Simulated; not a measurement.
The parent structure is MgTe in the wurtzite structure (space group P6_3mc, No. 186; a = 4.6089 Å, c = 7.5001 Å). Axes: x lies along a and z along c of the hexagonal cell.

Level of theory: PBE, without spin-orbit coupling.

Base values:

```
Item                             Value
-----------------------------  -------
Shortest interatomic distance  2.818 Å
```

Now apply this change: a pure shear with ε_xz = ε_zx = 0.0033; the atoms relax in the strained cell.

How does this affect the shortest interatomic distance?

The shortest interatomic distance is nearly the same (2.818 Å against 2.817 Å).

What happens to the stress?

The stress (xx, yy, zz, yz, xz, xy; compression positive) is (-0.01, -0.01, 0.00, 0.00, -0.07, 0.00) GPa.

Stability against distortions was not tested.
